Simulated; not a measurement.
Base system: SiC (space group Pnma, No. 62; a = 5.875 Å, b = 3.141 Å, c = 5.197 Å).

(Cell as relaxed with PBE.)

Levels (PAW): PBE (420 eV, no spin-orbit coupling); PBEsol (420 eV, no SOC).

Each level relaxes its own structure.

```json
[
 {"base": "volume per atom", "PBE": "11.99 Å³", "PBEsol": "11.79 Å³"},
 {"base": "band gap", "PBE": "2.54 eV", "PBEsol": "2.49 eV"}
]
```

The change: cell and atoms relaxed at P = 0.3 GPa.

```tsv
quantity	PBE	PBEsol
shift of the gap caused by the change	+0.01 eV	[?]
band gap	2.55 eV	[?]
hole mass (principal values)	0.66, 1.5, 2.0 mₑ	[?]
smallest direct gap	3.05 eV	[?]
```

Question: Given the PBE results, estimate those of PBEsol.

Answer: 
- shift of the gap caused by the change, PBEsol: +0.01 eV
- band gap, PBEsol: 2.50 eV
- hole mass (principal values), PBEsol: 0.59, 1.5, 2.2 mₑ
- smallest direct gap, PBEsol: 3.02 eV

PBE's band gap lies 0.05 eV above PBEsol's; PBE's smallest direct gap lies 0.03 eV above PBEsol's; the two agree on the shift of the gap caused by the change. Neither level is exact; PBEsol is the comparison here, not a measurement.

Effective masses come from finite differences of ±0.01 Å⁻¹. One number stands for values within 4 % of each other. Each relaxation kept the symmetry of its starting cell; stability was not tested. The base is a generated model structure; SiC need not exist in this form. This is not the ambient-pressure structure of SiC.
